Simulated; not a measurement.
# ZrSe2, response to strain

Consider ZrSe₂ in the CdI2 type structure (space group P-3m1, No. 164; a = 3.660 Å, c = 5.841 Å; layered, stacked along the Cartesian z axis; relaxed with 0.1 eV smearing). Axes: x lies along a and z along c of the hexagonal cell.

Strains are applied to the cell and any free atomic positions relax.

All numbers come from an electronic-structure code, PBEsol-D3(BJ), PAW, cutoff 420 eV, without spin-orbit coupling.

Notes on the quantities. energy relative to the base: free energy F; pressure: mean of the normal stresses, compression positive.

```json
[
 {"case": "base", "energy relative to the base": "0 meV/atom", "pressure": "0.0 GPa", "shortest interatomic distance": "2.655 Å"},
 {"case": "uniaxial strain ε_xx = −2.50 %", "energy relative to the base": "+5.2 meV/atom", "pressure": "1.3 GPa", "shortest interatomic distance": "2.642 Å"},
 {"case": "uniaxial strain ε_xx = −2.00 %", "energy relative to the base": "+3.3 meV/atom", "pressure": "1.1 GPa", "shortest interatomic distance": "2.645 Å"},
 {"case": "uniaxial strain ε_xx = −1.00 %", "energy relative to the base": "+0.8 meV/atom", "pressure": "0.5 GPa", "shortest interatomic distance": "2.650 Å"},
 {"case": "uniaxial strain ε_xx = −0.50 %", "energy relative to the base": "+0.2 meV/atom", "pressure": "0.3 GPa", "shortest interatomic distance": "2.653 Å"},
 {"case": "uniaxial strain ε_xx = +0.50 %", "energy relative to the base": "+0.2 meV/atom", "pressure": "-0.2 GPa", "shortest interatomic distance": "2.655 Å"},
 {"case": "uniaxial strain ε_xx = +1.00 %", "energy relative to the base": "+0.8 meV/atom", "pressure": "-0.5 GPa", "shortest interatomic distance": "2.655 Å"},
 {"case": "uniaxial strain ε_xx = +1.50 %", "energy relative to the base": "+1.8 meV/atom", "pressure": "-0.8 GPa", "shortest interatomic distance": "2.656 Å"},
 {"case": "uniaxial strain ε_xx = +2.00 %", "energy relative to the base": "+3.2 meV/atom", "pressure": "-1.0 GPa", "shortest interatomic distance": "2.655 Å"},
 {"case": "uniaxial strain ε_xx = +2.50 %", "energy relative to the base": "+4.9 meV/atom", "pressure": "-1.2 GPa", "shortest interatomic distance": "2.655 Å"}
]
```

Stability against distortions was not tested. All final runs are without spin polarisation.
